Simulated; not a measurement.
The reference is AlSb in the zinc blende structure (space group F-43m, No. 216; a = 6.157 Å).

Now apply this change: a negative pressure, −1 GPa.

Levels (PAW): PBEsol (420 eV, scalar-relativistic without spin-orbit coupling); r2SCAN (500 eV, without spin-orbit coupling); HSE06 (420 eV, no spin-orbit coupling).

One geometry, relaxed with PBEsol, under each level:

Notes on the quantities. hole mass: degenerate bands, along [100].

```json
[
 {"level": "PBEsol", "band gap": "1.17 eV", "lowest conduction level above the VBM at special points": "X 1.18 eV; L 1.22 eV; Γ 1.32 eV; K 1.64 eV", "electron mass": "2.8 mₑ along k, 0.23 mₑ across (off the special points)", "hole mass": "0.079, 0.36, 0.36 mₑ (at Γ)", "pressure": "-1.01 GPa"},
 {"level": "r2SCAN", "band gap": "1.52 eV", "lowest conduction level above the VBM at special points": "X 1.54 eV; L 1.66 eV; Γ 1.95 eV; K 2.00 eV", "electron mass": "1.1 mₑ along k, 0.22 mₑ across (off the special points)", "hole mass": "0.10, 0.35, 0.35 mₑ (at Γ)", "pressure": "-0.54 GPa"},
 {"level": "HSE06", "band gap": "___", "lowest conduction level above the VBM at special points": "___", "electron mass": "–", "hole mass": "–", "pressure": "–"}
]
```

**Question.** Give the withheld HSE06 results.

**Answer.** 
- HSE06, band gap: 1.80 eV
- HSE06, lowest conduction level above the VBM at special points: X 1.82 eV; L 1.90 eV; Γ 2.15 eV

Single points use the geometry relaxed with PBEsol. Their cutoffs differ, which shifts pressures a little. HSE06 gaps are upper bounds (no full band path). With Sb present, leaving out spin-orbit coupling can change the band edges. Load acts through the strain it causes; cell and atoms are relaxed under it. Effective masses come from finite differences of ±0.01 Å⁻¹. Along k means along the line from Γ to the band edge. Whether these cells are dynamically stable was not tested.
